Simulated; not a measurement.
**LiTaO3 with two functionals, pressure 3 GPa**

The reference is LiTaO$_{3}$ (space group R3c, No. 161; a = 5.191 Å, c = 13.914 Å (hexagonal axes)).

(Cell as relaxed with PBE.)

Levels (PAW, earlier PAW set): PBE (420 eV, without spin-orbit coupling); r2SCAN (500 eV, spin-orbit coupling left out).

Each level relaxes its own structure.

| base | PBE | r2SCAN |
|---|---|---|
| volume per atom | 10.82 Å³ | 10.50 Å³ |
| lattice parameter a | 9.810 bohr | 9.705 bohr |

Perturbation: a hydrostatic pressure of 3 GPa.

| quantity | PBE | r2SCAN |
|---|---|---|
| lattice parameter a | 9.723 bohr | … |
| c/a ratio | 2.689 | … |

Problem. Predict the r2SCAN column.

Solution. 
- lattice parameter a, r2SCAN: 9.626 bohr
- c/a ratio, r2SCAN: 2.694

PBE's lattice parameter a lies 0.097 bohr above r2SCAN's (1.0 %); PBE's c/a ratio lies 0.0058 below r2SCAN's. Neither level is exact; r2SCAN is the comparison here, not a measurement.

Load acts through the strain it causes; cell and atoms are relaxed under it. No phonon test of stability was made.
